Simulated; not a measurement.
Electronic density of states of amorphous In9Ga9Zn9O38Si, density 5.71 g/cm³, on a 2×2×2 Γ-centred mesh with a Gaussian width of 0.1 eV; energies count from the Fermi level, whose place inside the gap is arbitrary. Cell and mesh are small, so fine structure isn't converged. Level of theory: PBE, scalar-relativistic without spin-orbit coupling (plane waves to 420 eV, PAW). Sampling: a 2×2×2 Γ-centred mesh; Fermi-Dirac width 0.02 eV; no spin polarisation. At PBE the levels at the filled edge of the gap are localised (band-tail or defect states).

A CHGNet melt-quench gave the starting glass, which DFT then relaxed. O atoms were pushed apart under 1.9 Å during the dynamics, to hinder bonds among them. The hot cell started wider than the set density and was brought back towards it in steps. It is the lowest in DFT energy of 2 quenches. It is a model cell: composition and starting density were chosen by hand, and all elements were melted together. No dispersion term was used. Its density started from a set value of 5.71 and ended at 5.71 g/cm³. The simulated quench (nominally 210 K/ps over its main leg) is rapid and tends to freeze in more defects than a deposited or slowly cooled glass has. Values belong to this one cell and scatter from quench to quench. The volume was held where the preparation left it and the shape relaxed, at a PBE pressure of 1.7 GPa. Stress components on the final sampling reach 1.8 GPa.

(E - EF (eV), states/(eV atom)): (-12.00, 0.00); (-11.90, 0.00); (-11.80, 0.00); (-11.70, 0.00); (-11.60, 0.00); (-11.50, 0.00); (-11.40, 0.00); (-11.30, 0.00); (-11.20, 0.00); (-11.10, 0.00); (-11.00, 0.00); (-10.90, 0.00); (-10.80, 0.00); (-10.70, 0.00); (-10.60, 0.00); (-10.50, 0.00); (-10.40, 0.00); (-10.30, 0.00); (-10.20, 0.00); (-10.10, 0.00); (-10.00, 0.00); (-9.90, 0.00); (-9.80, 0.00); (-9.70, 0.00); (-9.60, 0.00); (-9.50, 0.00); (-9.40, 0.00); (-9.30, 0.00); (-9.20, 0.00); (-9.10, 0.00); (-9.00, 0.00); (-8.90, 0.00); (-8.80, 0.00); (-8.70, 0.00); (-8.60, 0.00); (-8.50, 0.00); (-8.40, 0.00); (-8.30, 0.00); (-8.20, 0.00); (-8.10, 0.00); (-8.00, 0.00); (-7.90, 0.01); (-7.80, 0.08); (-7.70, 0.15); (-7.60, 0.06); (-7.50, 0.00); (-7.40, 0.00); (-7.30, 0.05); (-7.20, 0.18); (-7.10, 0.23); (-7.00, 0.21); (-6.90, 0.25); (-6.80, 0.33); (-6.70, 0.34); (-6.60, 0.35); (-6.50, 0.40); (-6.40, 0.47); (-6.30, 0.52); (-6.20, 0.58); (-6.10, 0.62); (-6.00, 0.64); (-5.90, 0.74); (-5.80, 0.78); (-5.70, 0.86); (-5.60, 1.02); (-5.50, 1.15); (-5.40, 1.15); (-5.30, 1.13); (-5.20, 1.15); (-5.10, 1.11); (-5.00, 1.07); (-4.90, 0.97); (-4.80, 1.03); (-4.70, 1.09); (-4.60, 0.94); (-4.50, 0.77); (-4.40, 0.72); (-4.30, 0.71); (-4.20, 0.71); (-4.10, 0.67); (-4.00, 0.63); (-3.90, 0.60); (-3.80, 0.61); (-3.70, 0.65); (-3.60, 0.65); (-3.50, 0.65); (-3.40, 0.68); (-3.30, 0.67); (-3.20, 0.65); (-3.10, 0.62); (-3.00, 0.67); (-2.90, 0.76); (-2.80, 0.77); (-2.70, 0.74); (-2.60, 0.71); (-2.50, 0.72); (-2.40, 0.75); (-2.30, 0.78); (-2.20, 0.81); (-2.10, 0.83); (-2.00, 0.79); (-1.90, 0.83); (-1.80, 0.90); (-1.70, 0.92); (-1.60, 0.88); (-1.50, 0.86); (-1.40, 0.89); (-1.30, 0.87); (-1.20, 0.88); (-1.10, 0.84); (-1.00, 0.69); (-0.90, 0.41); (-0.80, 0.21); (-0.70, 0.21); (-0.60, 0.27); (-0.50, 0.19); (-0.40, 0.16); (-0.30, 0.13); (-0.20, 0.03); (-0.10, 0.00); (0.00, 0.00); (0.10, 0.00); (0.20, 0.01); (0.30, 0.02); (0.40, 0.01); (0.50, 0.00); (0.60, 0.00); (0.70, 0.00); (0.80, 0.00); (0.90, 0.00); (1.00, 0.00); (1.10, 0.00); (1.20, 0.02); (1.30, 0.03); (1.40, 0.03); (1.50, 0.03); (1.60, 0.06); (1.70, 0.06); (1.80, 0.04); (1.90, 0.05); (2.00, 0.05); (2.10, 0.06); (2.20, 0.06); (2.30, 0.07); (2.40, 0.06); (2.50, 0.06); (2.60, 0.06); (2.70, 0.07); (2.80, 0.06); (2.90, 0.06); (3.00, 0.10); (3.10, 0.12); (3.20, 0.13); (3.30, 0.13); (3.40, 0.11); (3.50, 0.12); (3.60, 0.20); (3.70, 0.23); (3.80, 0.21); (3.90, 0.20); (4.00, 0.20); (4.10, 0.15); (4.20, 0.14); (4.30, 0.18); (4.40, 0.23); (4.50, 0.26); (4.60, 0.25); (4.70, 0.25); (4.80, 0.25); (4.90, 0.23); (5.00, 0.23); (5.10, 0.29); (5.20, 0.29); (5.30, 0.27); (5.40, 0.29); (5.50, 0.29); (5.60, 0.29); (5.70, 0.35); (5.80, 0.35); (5.90, 0.32); (6.00, 0.33); (6.10, 0.33); (6.20, 0.30); (6.30, 0.32); (6.40, 0.33); (6.50, 0.31); (6.60, 0.31); (6.70, 0.32); (6.80, 0.35); (6.90, 0.36); (7.00, 0.34); (7.10, 0.37); (7.20, 0.31); (7.30, 0.30); (7.40, 0.37); (7.50, 0.34); (7.60, 0.35)

The level gap on this mesh is 0.59 eV; the broadening fills part of it in the curve. The small peak near 0.3 eV is the bottom of the conduction band, which this mesh samples only at Γ. The empty stretch above it comes from the coarse mesh and is no second gap.
